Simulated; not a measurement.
**Response to strain in TiS2**

The reference is TiS2 in the CdI2 type structure (space group P-3m1, No. 164; layered, stacked along the Cartesian z axis; relaxed with 0.1 eV smearing).

```xyz
3
Lattice="3.2972 0.0000 0.0000 -1.6486 2.8555 0.0000 0.0000 0.0000 5.3370" Properties=species:S:1:pos:R:3 pbc="T T T"
Ti     0.0000     0.0000     0.0000
S      0.0000     1.9036     1.4359
S      1.6486     0.9518     3.9011
```

Cartesian axes are those of the cell as printed.

Strains are applied to the cell and any free atomic positions relax; under stress the whole cell relaxes.

Method: plane-wave PAW DFT at the PBEsol-D3(BJ) level (unnamed code 420 eV), without spin-orbit coupling.

Notes on the quantities. energy relative to the base: free energy F.

```csv
case,shortest interatomic distance,energy relative to the base
base,2.384 Å,0 meV/atom
isotropic strain +1.90 %,2.402 Å,___
isotropic strain +3.98 %,2.420 Å,+39 meV/atom
uniaxial strain ε_xx = +0.39 %,2.384 Å,+0.1 meV/atom
uniaxial strain ε_yy = −3.20 %,2.359 Å,+8.9 meV/atom
uniaxial strain ε_zz = +1.07 %,2.386 Å,+0.5 meV/atom
uniaxial strain ε_zz = +3.84 %,2.390 Å,+6.0 meV/atom
"uniaxial stress, 3 GPa tension along z",2.389 Å,+8.5 meV/atom
"uniaxial stress, 0.5 GPa tension along z",2.385 Å,+0.1 meV/atom
tensor shear ε_yz = +1.59 %,2.382 Å,+1.6 meV/atom
```

Q: What belongs in the blanks?

A: 
- isotropic strain +1.90 %, energy relative to the base: +9.6 meV/atom

Beyond what the load breaks, stability against distortions was not tested. The final runs are not spin-polarised.
